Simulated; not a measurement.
Hypothetical I4_132 Sb, response to strain

The parent structure is Sb (space group I4_132, No. 214; a hypothetical phase, not in the database extracts checked; relaxed with 0.1 eV smearing).

```xyz
4
Lattice="-3.9911 3.9911 3.9911 3.9911 -3.9911 3.9911 3.9911 3.9911 -3.9911" Properties=species:S:1:pos:R:3 pbc="T T T"
Sb     2.9933     0.9978    -0.9978
Sb     0.9978    -0.9978     2.9933
Sb    -0.9978     2.9933     0.9978
Sb     0.9978     0.9978     0.9978
```

Cartesian axes are those of the cell as printed.

Strains are applied to the cell and any free atomic positions relax; under biaxial strain the out-of-plane vector relaxes too; under stress the whole cell relaxes.

The values are results of PBEsol (PAW, spin-orbit coupling left out), not measurements.

Notes on the quantities. energy relative to the base: free energy F; pressure: mean of the normal stresses, compression positive.

```json
[
 {"variant": "base", "space group": "I4_132 (No. 214)", "energy relative to the base": "0 meV/atom", "shortest interatomic distance": "2.822 Å", "pressure": "0.0 GPa"},
 {"variant": "biaxial strain +0.56 %, plane normal [001], relaxed out of plane", "space group": "I4_122 (No. 98)", "energy relative to the base": "-0.1 meV/atom", "shortest interatomic distance": "2.818 Å", "pressure": "0.0 GPa"},
 {"variant": "biaxial strain +1.32 %, plane normal [001], relaxed out of plane", "space group": "I4_122 (No. 98)", "energy relative to the base": "-0.5 meV/atom", "shortest interatomic distance": "2.812 Å", "pressure": "0.1 GPa"},
 {"variant": "biaxial strain +0.66 %, plane normal [110], relaxed out of plane", "space group": "F222 (No. 22)", "energy relative to the base": "0.0 meV/atom", "shortest interatomic distance": "2.816 Å", "pressure": "0.0 GPa"},
 {"variant": "isotropic strain −2.05 %", "space group": "I4_132 (No. 214)", "energy relative to the base": "+17 meV/atom", "shortest interatomic distance": "2.764 Å", "pressure": "1.5 GPa"},
 {"variant": "uniaxial strain ε_xx = +3.81 %", "space group": "I4_122 (No. 98)", "energy relative to the base": "+5.5 meV/atom", "shortest interatomic distance": "2.843 Å", "pressure": "-0.7 GPa"},
 {"variant": "uniaxial stress, 1 GPa compression along z", "space group": "I4_122 (No. 98)", "energy relative to the base": "-0.478 eV/atom", "shortest interatomic distance": "2.982 Å", "pressure": "–"},
 {"variant": "tensor shear ε_xy = −1.92 %", "space group": "F222 (No. 22)", "energy relative to the base": "0.0 meV/atom", "shortest interatomic distance": "2.819 Å", "pressure": "0.0 GPa"}
]
```

The parent is not a minimum in this calculation: biaxial strain in the (001) plane, with the height relaxed, lowers its energy slightly, so it is held by its cubic symmetry. Stability against other distortions was not tested separately. Under uniaxial stress, 1 GPa compression along z the cell changed shape so far that it is another structure.
